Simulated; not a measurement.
For Ge (P6₃/mmc, No. 194, 4 atoms in the cell; start mp-1007760; another form than the element's usual one), PBE-D3(BJ) (PAW) gives:

- lattice parameter a: 4.013 Å
- c axis length: 6.628 Å
- cohesive energy: 4.00 eV/atom

Problem. What does r²SCAN+rVV10 (plane waves, PAW) give for the same quantities?

Solution. 
- lattice constant a: 3.980 Å (drops by 0.8 %)
- lattice parameter c: 6.579 Å (decreases by 0.7 %)
- cohesive energy: 4.05 eV/atom (rises by 0.05 eV/atom)

Changes are worked out from the printed values.

Unless a cell is named, each level is at its own relaxed cell (PBE-D3(BJ) 23.11, r²SCAN+rVV10 22.57 Å³/atom).

Caveats: the relaxation could not lower the start's symmetry, so the cell can be a saddle point above a distorted one (PBE-D3(BJ), r²SCAN+rVV10). The program's density-functional and Hartree–Fock values are scalar-relativistic unless marked +SOC, with PAW data made under PBE.

A start named mp-… is a Materials Project structure, which need not be a measured phase.
